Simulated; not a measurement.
# CsSnI3: response to strain

The parent structure is CsSnI3 (space group P4/mbm, No. 127; a = 8.536 Å, c = 6.220 Å).

Strains are applied to the cell and any free atomic positions relax.

Level of theory: PBEsol, scalar-relativistic without spin-orbit coupling.

| isotropic strain (%) | band gap (eV) |
|---|---|
| 0 | 0.28 |
| 0.26 | ? |
| 0.37 | 0.33 |
| 2.42 | 0.49 |

Q: Fit E_g = E₀ + Dε (ε in %) to the rows shown and predict the withheld row.

A: Least squares on the printed values gives E₀ = 0.29 eV, D = 83.8 meV per % of strain (largest residual 0.01 eV); this predicts 0.31 eV, and the run gives 0.32 eV, in agreement.

Spin-orbit coupling, missing from the scalar runs, can matter with I. Whether these cells are dynamically stable was not tested. The zero or small gap of CsSnI3 can change with the level of theory.
